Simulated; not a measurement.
Subject: the energy of one form of Si over another. The value is E(A) − E(B), in meV per atom.

A: Si (P6₃/mmc), 4 atoms in the cell; this is a structure built by hand that this text hasn't matched to a measured one, k-point mesh 12×12×6 on the run's own vectors.
```
Si
1.0
    3.85146     0.00000     0.00000
   -1.92573     3.33546     0.00000
    0.00000     0.00000     6.36486
Si
4
Direct
  0.33333   0.66667   0.06295
  0.66667   0.33333   0.56295
  0.66667   0.33333   0.93705
  0.33333   0.66667   0.43705
```

B: Si (P6₃/mmc), 8 atoms in the cell; this is a structure built by hand that this text hasn't matched to a measured one, k-point mesh 12×12×4 on the run's own vectors.
```xyz
8
Lattice="3.8589 0.0000 0.0000 -1.9294 3.3419 0.0000 0.0000 0.0000 12.6758" Properties=species:S:1:pos:R:3 pbc="T T T"
Si     0.0000     0.0000     1.1821
Si     0.0000     0.0000     7.5201
Si     0.0000     0.0000    11.4937
Si     0.0000     0.0000     5.1558
Si     0.0000     2.2279     1.9762
Si     1.9294     1.1140     8.3141
Si     1.9294     1.1140    10.6996
Si     0.0000     2.2279     4.3617
```

Computed with an electronic-structure code (plane waves, PAW), the program's default PAW set, cutoff 420 eV, 500 eV for r2SCAN. The structures are at rest with PBE; other levels are single points on them. HSE06 runs on coarser k-point meshes, mended by the PBE difference between the two meshes. Neutral cells; Fermi-Dirac smearing of at most 0.05 eV in the solids, energies taken to zero width. The lattices are those relaxed with PBE, so at other levels the solids can be strained, which adds to the spread. A dispersion term (D3(BJ), or D4 for r2SCAN) was computed beside these levels and is taken off wherever the name lacks it. No zero-point or thermal terms. No structure search was made; lower ones may exist.

**Question.** What value does r2SCAN give?

**Answer.** 9 meV/atom for A less B, so Si (P6₃/mmc) (B) lies lower.

**Question.** List the value at the remaining levels and say how far they part.

**Answer.** 
```csv
Functional,value (meV/atom),less r2SCAN
PBE,8,-1
HSE06,8,-1
```

The levels shown span only 1 meV/atom, too little to tell them apart.

The program is a first-principles code.
